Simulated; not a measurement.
Ladder of methods for the volume per atom of CaMoO4 (I4₁/a, No. 88)

Reference value: 12.99 Å³/atom (measured, 298 K, copied from a table, unchecked, no zero-point or thermal correction; as tabulated in doi:10.2465/jmps.220901).

Task: What do LDA, PBEsol, r²SCAN, r²SCAN-D4, r²SCAN+rVV10 give, and how far is each from the reference?

Result: 
| level (code) | value (Å³/atom) | difference (%) |
|---|---|---|
| LDA | 12.16 | -6.4 |
| PBEsol | 12.76 | -1.8 |
| r²SCAN | 12.95 | -0.3 |
| r²SCAN-D4 | 12.81 | -1.4 |
| r²SCAN+rVV10 | 12.75 | -1.8 |

The reference is not for a static lattice or low temperature, so close values are not ranked against it. Off by more than 3.8 % (a bound picked here): LDA (-6.4 %). The r²SCAN-D4 run warned that a distance in its relaxed structure lies near a switch of the dispersion term, which can move the cell.

The measured value isn't corrected to a static lattice, so vibrations enter the comparison. A static lattice is as a rule a little smaller than the measured one.  unnamed's density-functional and Hartree–Fock values are scalar-relativistic unless marked +SOC, with PAW data made under PBE.

Differences are worked out from the printed values.

The program is a quantum-chemistry and plane-wave code.
